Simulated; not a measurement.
Consider the following.

End structure of monolayer 1H WS2:

```yaml
crystal:
  lattice:
    - [3.18740, 0.00000, 0.00000]
    - [-1.59370, 2.76037, 0.00000]
    - [0.00000, 0.00000, 22.50000]
  atoms:
    - { symbol: W, position: [0.33333, 0.66667, 0.50000] }
    - { symbol: S, position: [0.66667, 0.33333, 0.56983] }
    - { symbol: S, position: [0.66667, 0.33333, 0.43017] }
```

Model: 3-atom slab, S2W, 6x6x1 mesh, Fermi-Dirac 0.025 eV, dipole correction, all atoms relaxed; symmetry of the start imposed; no spin, no spin-orbit, no U.

Task: What is the computed gap of the slab on its k-mesh (PBE run with an electronic-structure code)?

Result: 1.81 eV

Task: Estimate the highest filled level below the top vacuum level that PBE returns for this input.

Result: 5.71 eV
